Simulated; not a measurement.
# KBr: pressure series

Consider KBr in the rock salt structure (space group Fm-3m, No. 225; a = 6.549 Å).

Cell and atoms are relaxed at each pressure.

The values are results of PBEsol (PAW, no spin-orbit coupling), not measurements.

Computed cases, in order: pressure −2 GPa; pressure −1 GPa; 0 GPa (base); pressure 0.3 GPa; pressure 0.7 GPa; pressure 1.5 GPa; pressure 3 GPa; pressure 5 GPa; pressure 7.5 GPa; pressure 10 GPa.

Task: Between which two neighbouring cases does the gap turn between direct and indirect?

Result: Between pressure 7.5 GPa (5.12 eV, direct at Γ) and pressure 10 GPa (5.05 eV, indirect, Γ → X). The whole series: pressure −2 GPa: 3.85 eV, direct at Γ; pressure −1 GPa: 4.15 eV, direct at Γ; 0 GPa (base): 4.34 eV, direct at Γ; pressure 0.3 GPa: 4.39 eV, direct at Γ; pressure 0.7 GPa: 4.44 eV, direct at Γ; pressure 1.5 GPa: 4.55 eV, direct at Γ; pressure 3 GPa: 4.72 eV, direct at Γ; pressure 5 GPa: 4.92 eV, direct at Γ; pressure 7.5 GPa: 5.12 eV, direct at Γ; pressure 10 GPa: 5.05 eV, indirect, Γ → X.

Load acts through the strain it causes; cell and atoms are relaxed under it. No phonon test of stability was made. The rock salt structure is held throughout: real KBr goes over to the CsCl structure well below the pressure of this turn, so the cells there are hypothetical. The CsCl phase was not computed.
